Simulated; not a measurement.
CO on the 1x1 (100) surface of rock-salt TiN (cut with top plane N + Ti), one in a 2x2 cell, energies for each (36.1 Å²). Energies are against CO(g), without zero-point or thermal terms; each row is named by its start.

Host crystal: rock-salt TiN, a metal or without a clear band gap (PBE).

All values below come from PBE (plane waves to 420 eV, PAW).

Model: 34-atom slab, 6.5 Å thick at the start under the adsorbate (thin: gaps and levels are the slab's own), 5x5x1 mesh, Fermi-Dirac 0.1 eV, dipole correction, 16 atoms held, the rest relaxed; each run with such symmetry as its start has; no spin, no spin-orbit, no U, no dispersion correction.

A negative adsorption energy means that the adsorbate is more stable on the surface than in its reference. Starts that drift may end in the same place. Heights count from the host atoms within 0.3 Å of the top one.

| starting site | E_ads (eV) | height (Å) | nearest host atom (Å) | bonded to | Δ work function (eV) | lateral drift (Å) |
|---|---|---|---|---|---|---|
| top N | -0.01 | 4.16 | N 4.08 | none within bonding distance | 0.04 | 0.0 |
| top Ti | -0.66 | 2.20 | Ti 2.15 | Ti | 0.81 | 0.0 |
| hollow N-N-Ti-Ti | -0.02 | 3.50 | N 3.74 | none within bonding distance | 0.11 | 0.0 |
| bridge N-Ti (span 2.1 Å) | -0.66 | 2.20 | Ti 2.15 | Ti | 0.81 | 1.1 |
